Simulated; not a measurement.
# Response to strain in K2Te

The parent structure is K₂Te in the anti-fluorite structure (space group Fm-3m, No. 225; a = 8.091 Å). Axes: x, y, z lie along the cube axes.

Strains are applied to the cell and any free atomic positions relax.

Method: PBEsol (PAW; 420 eV plane waves; no spin-orbit coupling).

Notes on the quantities. energy relative to the base: free energy F.

| uniaxial strain ε_zz (%) | energy relative to the base (meV/atom) |
|---|---|
| 0 | 0.0 |
| 0.5 | 0.1 |
| 1 | 0.3 |
| 1.5 | 0.7 |
| 2 | 1.3 |
| 2.5 | ? |
| 3 | 2.9 |

Problem. Fit ΔE = Aε² + Bε³ (ε in %) to the rows shown and predict the withheld row.

Solution. Least squares on the printed values gives A = 0.315 and B = 0.0026 meV/atom (largest residual 0.0 meV/atom); this predicts 2.0 meV/atom, and the run gives 2.0 meV/atom, in agreement.

Stability against distortions was not tested.
